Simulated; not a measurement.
Start from SiSe2 (space group Ibam, No. 72; a = 6.301 Å, b = 9.302 Å, c = 5.856 Å; made of chains).

Levels (PAW): PBEsol (420 eV, without spin-orbit coupling); r2SCAN (500 eV, no SOC).

Its gap is 1.65 eV with PBEsol and 2.07 eV with r2SCAN.

The change: a hydrostatic pressure of 0.3 GPa.

With PBEsol the gap becomes 1.55 eV.

Question: If the r2SCAN correction stayed the same, what would the r2SCAN gap be, and what does the r2SCAN run give?

Answer: A rigid correction of +0.42 eV gives 1.97 eV. The r2SCAN run gives 1.96 eV, so the two effects roughly add.

Single points use the geometry relaxed with PBEsol. Load acts through the strain it causes; cell and atoms are relaxed under it. Whether these cells are dynamically stable was not tested. No dispersion term is included in the PBEsol runs.
